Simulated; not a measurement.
```
CELL_PARAMETERS angstrom
     18.00000     0.00000     0.00000
      0.00000    17.00000     0.00000
      0.00000     0.00000     4.54880
ATOMIC_POSITIONS crystal
  Mo 0.58513 0.50000 0.00000
  Mo 0.45743 0.57807 0.00000
  Mo 0.45743 0.42193 0.00000
  Mo 0.41487 0.50000 0.50000
  Mo 0.54257 0.42193 0.50000
  Mo 0.54257 0.57807 0.50000
  Te 0.32004 0.50000 0.00000
  Te 0.58998 0.33498 0.00000
  Te 0.58998 0.66502 0.00000
  Te 0.67996 0.50000 0.50000
  Te 0.41002 0.66502 0.50000
  Te 0.41002 0.33498 0.50000
```

Levels: PBE+D3(BJ) (plane waves to 420 eV, PAW); PBE+D3(BJ) with spin-orbit coupling run with an electronic-structure code. Unmarked values and the geometry are of the first. Mesh 1×1×68. No spin polarisation, so a magnetic state wasn't tested. It repeats along c; a and b span vacuum. A model structure. It keeps the symmetry and period of its start, so it need not be a minimum against all distortions. Values not marked SOC lack spin–orbit coupling. Buckling under compression is shut out by symmetry and the short period.

Task: Say what this body is, and give its properties.

Result: Mo6Te6 chain, a model of a single isolated wire. Nanowires of this kind have been made.
| Quantity | Result |
|---|---|
| largest distance between nuclei across the axis | 6.48 Å |
| PBE gap | 0.30 eV, indirect, from k = 0.062 × 2π/c to k = 0.208 × 2π/c |
| electron mass along the axis (PBE) | 1.2 mₑ |
| hole mass along the axis (PBE) | 4.2 mₑ |
| valence and conduction edges under the vacuum level (PBE) | 5.08 and 4.78 eV |
| PBE+SOC gap at this geometry | 0.24 eV |
| axial stiffness dF/dε | 156 nN |
